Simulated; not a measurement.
Levels about the gap of amorphous Si30N41Sc (72 atoms in a cell of 813 Å³, 2.99 g/cm³; zone centre alone, so wide bands show as single levels with stretches between that a denser mesh fills), at the geometry that PBE relaxed, where it gives 1.2 GPa on a denser mesh. The participation number counts the atoms over which a state spreads; weights are charges in smoothed Voronoi cells. The levels come from a single point, so bond lengths are those of that geometry. Method of the levels: PBE, scalar-relativistic without spin-orbit coupling. Sampling: the zone centre alone; Fermi-Dirac width 0.02 eV; no spin polarisation.

The cell was made by melting and quenching with the CHGNet potential and then relaxed with DFT. N atoms were pushed apart under 1.9 Å during the dynamics, to hinder bonds among them. The hot cell started wider than the set density and was brought back towards it in steps. It is the lowest in DFT energy of 2 quenches. It is a model cell: composition and starting density were chosen by hand, and all elements were melted together. No dispersion term was used. Its density was set to 2.99 g/cm³ and ended there. The quench (nominally 300 K/ps over its main leg) was far faster than any real one, so the model tends to hold more defects than a real film. Values belong to this one cell and scatter from quench to quench. The volume was held where the preparation left it, at a PBE pressure of 1.2 GPa. Stress components on the final sampling reach 3.4 GPa.

```tsv
E - E(highest filled), eV	filling	participation number	largest on	weight N	weight Sc	weight Si
-0.65	filled	19.4	N, 3 neighbours	0.89	0.01	0.10
-0.56	filled	14.9	N, 2 neighbours	0.88	0.01	0.11
-0.53	filled	26.6	N, 3 neighbours	0.89	0.01	0.11
-0.45	filled	9.7	N, 3 neighbours	0.88	0.00	0.12
-0.35	filled	14.8	N, 3 neighbours	0.89	0.00	0.10
-0.18	filled	15.3	N, 2 neighbours	0.88	0.01	0.11
0.00	filled	10.3	N, 3 neighbours	0.90	0.00	0.10
2.55	empty	9.5	Sc, 4 neighbours	0.40	0.29	0.31
2.69	empty	13.8	Sc, 4 neighbours	0.40	0.23	0.37
3.02	empty	10.4	Sc, 4 neighbours	0.35	0.28	0.37
3.16	empty	12.7	Sc, 4 neighbours	0.39	0.25	0.35
3.38	empty	8.7	Sc, 4 neighbours	0.35	0.31	0.34
3.50	empty	15.7	Sc, 4 neighbours	0.39	0.17	0.44
3.56	empty	3.6	Sc, 4 neighbours	0.28	0.52	0.20
```

Most localised among these is the empty level at +3.56 eV, on a Sc atom, which has 4 neighbours (N 2.04 Å, N 2.05 Å, N 2.09 Å, N 2.52 Å).
